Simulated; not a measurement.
Surface: beta-cristobalite SiO2(111) with single silanols, 2x2 cell, lowest Si atoms H-capped and held; cell 10.3 x 10.3 Å at 60°; in-plane lattice constant set by hand; about 7 Å thick over the host's atoms, 24 atoms held. Method: PBE-D3(BJ) (plane waves to 420 eV, PAW). Sampling: 1x1x1 k points. The slab states were run without spin polarisation. A thicker slab, a larger cell or a denser mesh can move such energies by a tenth of an eV or more. All energies are electronic energies at 0 K, without vibrations. Each state was relaxed from one prepared geometry.

One HF a cell is brought to H2O placed on the surface. Relaxed result near the molecule:

```
atom   x (Å)  y (Å)   z (Å)
-----  -----  -----  ------
Si(0)  5.112  9.019   7.592
Si(4)  2.266  4.576   7.636
O(27)  3.376  5.649   7.139
O(48)  4.761  8.616   9.159
H(49)  4.347  9.314   9.689
O(50)  7.714  4.020   9.164
H(51)  7.347  4.574   9.904
O(52)  2.593  4.354   9.243
H(53)  1.858  4.072   9.806
O(w0)  4.379  6.195  10.514
H(w1)  4.421  7.002   9.952
H(w2)  3.807  5.543  10.050
F(b0)  6.677  5.560  11.017
H(b1)  5.709  5.786  10.806
```

**Question.** What is the adsorption energy against the free HF and the slab before, and how much of it is dispersion?

**Answer.** -0.79 eV (negative: bound); the D3 term gives -0.07 eV of it. Its closest contacts to the rest of the cell: H(b1)...O(w0) 1.42 Å, F(b0)...H(51) 1.63 Å, H(b1)...H(w1) 1.97 Å.

The cristobalite slab is an idealised model of a hydroxylated silica surface, not a relaxed bulk phase.
